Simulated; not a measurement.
Start of a relaxation of Ir-slab on La2O3(0001)-slab (a run towards one local minimum of the spacing) (layers strained to one cell):

```xyz
76
Lattice="7.7009 0.0000 0.0000 -3.8504 6.6692 0.0000 0.0000 0.0000 37.5750" Properties=species:S:1:pos:R:3 pbc="T T T"
O      0.0000     2.2231     9.0000
O     -1.9252     5.5576     9.0000
O      3.8505     2.2231     9.0000
O      1.9252     5.5576     9.0000
La     1.9252     1.1115     9.6732
La     0.0000     4.4461     9.6732
La     5.7757     1.1115     9.6732
La     3.8504     4.4461     9.6732
O      0.0000     0.0000    11.1726
O     -1.9252     3.3346    11.1726
O      3.8504     0.0000    11.1726
O      1.9252     3.3346    11.1726
La     0.0000     2.2231    12.6720
La    -1.9252     5.5576    12.6720
La     3.8505     2.2231    12.6720
La     1.9252     5.5576    12.6720
O      1.9252     1.1115    13.3452
O      0.0000     4.4461    13.3452
O      5.7757     1.1115    13.3452
O      3.8504     4.4461    13.3452
O      0.0000     2.2231    15.1200
O     -1.9252     5.5576    15.1200
O      3.8505     2.2231    15.1200
O      1.9252     5.5576    15.1200
La     1.9252     1.1115    15.7932
La     0.0000     4.4461    15.7932
La     5.7757     1.1115    15.7932
La     3.8504     4.4461    15.7932
O      0.0000     0.0000    17.2926
O     -1.9252     3.3346    17.2926
O      3.8504     0.0000    17.2926
O      1.9252     3.3346    17.2926
La     0.0000     2.2231    18.7920
La    -1.9252     5.5576    18.7920
La     3.8505     2.2231    18.7920
La     1.9252     5.5576    18.7920
O      1.9252     1.1115    19.4652
O      0.0000     4.4461    19.4652
O      5.7757     1.1115    19.4652
O      3.8504     4.4461    19.4652
Ir     0.0000     0.0000    21.9240
Ir    -1.2835     2.2231    21.9240
Ir    -2.5670     4.4461    21.9240
Ir     2.5670     0.0000    21.9240
Ir     1.2835     2.2231    21.9240
Ir     0.0000     4.4461    21.9240
Ir     5.1339     0.0000    21.9240
Ir     3.8505     2.2231    21.9240
Ir     2.5670     4.4461    21.9240
Ir     3.8505     5.1871    24.1410
Ir     6.4174     0.7410    24.1410
Ir     5.1339     2.9641    24.1410
Ir    -1.2835     5.1871    24.1410
Ir     1.2835     0.7410    24.1410
Ir     0.0000     2.9641    24.1410
Ir     1.2835     5.1871    24.1410
Ir     3.8505     0.7410    24.1410
Ir     2.5670     2.9641    24.1410
Ir     2.5670     5.9281    26.3580
Ir     5.1339     1.4820    26.3580
Ir     3.8504     3.7051    26.3580
Ir    -2.5670     5.9281    26.3580
Ir     0.0000     1.4820    26.3580
Ir    -1.2835     3.7051    26.3580
Ir     0.0000     5.9281    26.3580
Ir     2.5670     1.4820    26.3580
Ir     1.2835     3.7051    26.3580
Ir     0.0000     0.0000    28.5751
Ir    -1.2835     2.2231    28.5751
Ir    -2.5670     4.4461    28.5751
Ir     2.5670     0.0000    28.5751
Ir     1.2835     2.2231    28.5751
Ir     0.0000     4.4461    28.5751
Ir     5.1339     0.0000    28.5751
Ir     3.8505     2.2231    28.5751
Ir     2.5670     4.4461    28.5751
```

Computed with PBE+D3(BJ) (plane waves to 420 eV, PAW). No spin–orbit coupling. Its k-point mesh 5×5×1, Fermi–Dirac width 0.05 eV. A dipole correction is on.

Held fixed: the whole cell; x and y of atoms 59, 60, 61, 62, 63, 64, 65, 66, 67, 68, 69, 70, 71, 72, 73, 74, 75, 76 are held; free forces relaxed under 0.02 eV/Å.

### Question
What does it relax into, and how much energy is released?

### Answer
The energy falls by 1.347 eV, and the end has space group P3m1, which the start had and the run cannot lower; the largest move of an atom within the cell is 0.389 Å (Ir46).

```xyz
76
Lattice="7.7009 0.0000 0.0000 -3.8504 6.6692 0.0000 0.0000 0.0000 37.5750" Properties=species:S:1:pos:R:3 pbc="T T T"
O      0.0000     2.2270     8.7406
O     -1.9218     5.5557     8.7406
O      3.8504     2.2231     8.7006
O      1.9218     5.5557     8.7406
La     1.9329     1.1159     9.3954
La     0.0000     4.4461     9.4148
La     5.7680     1.1159     9.3954
La     3.8504     4.4373     9.3954
O      0.0000     0.0000    10.9764
O     -1.9456     3.3228    10.9494
O      3.8504     0.0235    10.9494
O      1.9456     3.3228    10.9494
La     0.0000     2.2129    12.4909
La    -1.9340     5.5627    12.4909
La     3.8504     2.2231    12.5000
La     1.9340     5.5627    12.4909
O      1.9336     1.1164    13.1986
O      0.0000     4.4461    13.1513
O      5.7672     1.1164    13.1986
O      3.8504     4.4364    13.1986
O      0.0000     2.2015    14.9541
O     -1.9439     5.5684    14.9541
O      3.8504     2.2231    15.0425
O      1.9439     5.5684    14.9541
La     1.9144     1.1053    15.6758
La     0.0000     4.4461    15.6444
La     5.7865     1.1053    15.6758
La     3.8504     4.4586    15.6758
O      0.0000     0.0000    17.1662
O     -1.8087     3.4018    17.2022
O      3.8504    -0.1345    17.2022
O      1.8087     3.4018    17.2022
La     0.0000     2.2068    18.7065
La    -1.9393     5.5657    18.7065
La     3.8504     2.2231    18.8074
La     1.9393     5.5657    18.7065
O      1.9170     1.1068    19.1979
O      0.0000     4.4461    19.5630
O      5.7839     1.1068    19.1979
O      3.8504     4.4556    19.1979
Ir     0.0000     0.0000    22.0745
Ir    -1.2881     2.2280    22.0553
Ir    -2.5650     4.4396    22.0553
Ir     2.5736     0.0015    22.0553
Ir     1.2881     2.2280    22.0553
Ir     0.0000     4.4461    21.5349
Ir     5.1273     0.0015    22.0553
Ir     3.8504     2.2231    22.0734
Ir     2.5650     4.4396    22.0553
Ir     3.8504     5.1889    24.3242
Ir     6.4189     0.7401    24.3242
Ir     5.1357     2.9651    24.3229
Ir    -1.2746     5.1820    24.2796
Ir     1.2820     0.7401    24.3242
Ir     0.0000     2.9743    24.2796
Ir     1.2746     5.1820    24.2796
Ir     3.8504     0.7390    24.3229
Ir     2.5652     2.9651    24.3229
Ir     2.5670     5.9281    26.5940
Ir     5.1339     1.4820    26.5961
Ir     3.8504     3.7051    26.5961
Ir    -2.5670     5.9281    26.5940
Ir     0.0000     1.4820    26.5940
Ir    -1.2835     3.7051    26.5736
Ir     0.0000     5.9281    26.5736
Ir     2.5670     1.4820    26.5961
Ir     1.2835     3.7051    26.5736
Ir     0.0000     0.0000    28.8418
Ir    -1.2835     2.2231    28.8612
Ir    -2.5670     4.4461    28.8612
Ir     2.5670     0.0000    28.8612
Ir     1.2835     2.2231    28.8612
Ir     0.0000     4.4461    28.8298
Ir     5.1339     0.0000    28.8612
Ir     3.8504     2.2231    28.8620
Ir     2.5670     4.4461    28.8612
```
